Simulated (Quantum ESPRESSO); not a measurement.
A working Quantum ESPRESSO input for Sb2Rh (P2_1/c, 12 atoms in the cell) (DFT, PBEsol, plane waves, GBRV 1.5 ultrasoft (PBESOL) pseudopotentials):

```fortran
&control
  calculation = 'scf',
  prefix = 'Sb2Rh',
  outdir = './tmp',
  pseudo_dir = './',
  tprnfor = .true.,
  tstress = .true.,
/
&system
  ibrav = 0,
  celldm(1) = 12.7020360316,
  nat = 12,
  ntyp = 2,
  ecutwfc = 40,
  ecutrho = 320,
  occupations = 'smearing',
  smearing = 'mp',
  degauss = 0.0036749,
/
&electrons
  conv_thr = 1e-10,
  mixing_beta = 0.4,
/
ATOMIC_SPECIES
Sb   121.7600  sb_pbesol_v1.4.uspp.F.UPF
Rh   102.9055  rh_pbesol_v1.4.uspp.F.UPF
ATOMIC_POSITIONS crystal
Sb    0.6549100000    0.3621600000    0.8243500000
Sb    0.3450900000    0.6378400000    0.1756500000
Sb    0.3450900000    0.8621600000    0.6756500000
Sb    0.6549100000    0.1378400000    0.3243500000
Sb    0.8494200000    0.6360600000    0.6269500000
Sb    0.1505800000    0.3639400000    0.3730500000
Sb    0.1505800000    0.1360600000    0.8730500000
Sb    0.8494200000    0.8639400000    0.1269500000
Rh    0.7283800000    0.9999100000    0.7125800000
Rh    0.2716200000    0.0000900000    0.2874200000
Rh    0.2716200000    0.4999100000    0.7874200000
Rh    0.7283800000    0.5000900000    0.2125800000
K_POINTS automatic
3 3 3  0 0 0
CELL_PARAMETERS alat
   1.0000000000     0.0000000000     0.0000000000
   0.0000000000     0.9927620213     0.0000000000
  -0.4456598907     0.0000000000     0.9085650084
```

The run converged in 13 iterations: free energy E − TS -29413.3693 eV; top of the valence band (on the code's own zero) 12.97 eV; gap on the k-point mesh 0.27 eV; pressure -5.85 GPa; largest force (vector length) 0.110 eV/Å. Each of these slips is then made, one at a time:

(1)
positions typed to 3 decimals

(2)
```diff
-  conv_thr = 1e-10,
+  conv_thr = 1.0d-1,
```

**Question.** Predict the outcome of each change.

**Answer.** 
(1) Rounded coordinates: the atoms shift slightly, and all 4 symmetry operations are still found. The run converged in 13 iterations without an error; against the sound input the free energy hardly moves (within 1 meV/atom), the pressure moves little (-5.85 to -5.86 GPa), the largest force goes from 0.110 to 0.151 eV/Å and the gap on the mesh goes from 0.266 to 0.276 eV.

(2) A convergence threshold that is too loose. The run converged in 4 iterations without an error; against the sound input the free energy goes up by 30.0 meV/atom, the pressure goes from -5.85 to -15.89 GPa, the largest force goes from 0.110 to 2.092 eV/Å and the gap on the mesh goes from 0.266 to 0.353 eV. The full log also holds: “SCF correction compared to forces is large: reduce conv_thr to get better values”.

The starting cell comes from a database of computed structures (which also holds hypothetical and non-ambient phases and stackings), without a prior relaxation at this level. Its lattice was rescaled by a random factor within 2.5 % of one. Spin-orbit coupling is off. Spin polarisation is off. In the base run, with a pressure of about -6 GPa the cell is away from its equilibrium volume at this level.

Left out of this page: 1 run of the series stopped by limits of time or memory; 2 runs of the series outside the window shown, repeating another row's setting, or not comparable.
